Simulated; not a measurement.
## A computed series for HfC: response to strain

Take HfC in the rock salt structure (space group Fm-3m, No. 225; a = 4.651 Å; relaxed with 0.1 eV smearing) as the base. Axes: x, y, z lie along the cube axes.

Strains are applied to the cell and any free atomic positions relax; under biaxial strain the out-of-plane vector relaxes too.

Method: PBE, PAW, 420 eV (scalar-relativistic without spin-orbit coupling).

Notes on the quantities. energy relative to the base: free energy F.

```csv
"biaxial strain, plane normal [111], relaxed out of plane (%)",energy relative to the base (meV/atom)
0,0.0
0.42,0.7
1.25,6.2
1.67,11.0
2.08,?
2.5,24.2
```

Task: Fit ΔE = Aε² + Bε³ (ε in %) to the rows shown and predict the withheld row.

Result: Least squares on the printed values gives A = 4.08 and B = -0.082 meV/atom (largest residual 0.0 meV/atom); this predicts 16.9 meV/atom, and the run gives 16.9 meV/atom, in agreement.

Stability against distortions was not tested. The final runs are not spin-polarised.
